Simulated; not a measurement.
# How the lattice constant a of CsCl-type NaI (model structure) moves with the method

No measured value is used here.

```tsv
level (code)	value (Å)
LDA	(withheld)
PBE	4.062
PBEsol	3.988
```

Q: What belongs in the gaps?

A: 
- LDA, value (Å): 3.912

The program's density-functional and Hartree–Fock values are scalar-relativistic unless marked +SOC, with PAW data made under PBE.

A model structure was made by putting elements into a prototype or built by hand; it is no filed structure, need not be a known phase, and can be a saddle point held by its symmetry.
